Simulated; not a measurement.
Start from HfSi2 in the fluorite structure (space group Fm-3m, No. 225; a = 6.183 Å; a hypothetical phase, not in the database extracts checked).

Level of theory: PBEsol (PAW, without spin-orbit coupling).

Base values:

The volume per atom is 19.70 Å³.

The change: every Si is replaced by Pt; the structure is relaxed again.

Question: What happens to the volume per atom?

Answer: The volume per atom falls by 0.13 Å³ to 19.57 Å³.

Stability against distortions was not tested. As relaxed here, HfPt2 is a hypothetical phase, not in the database extracts checked. The final runs are not spin-polarised.
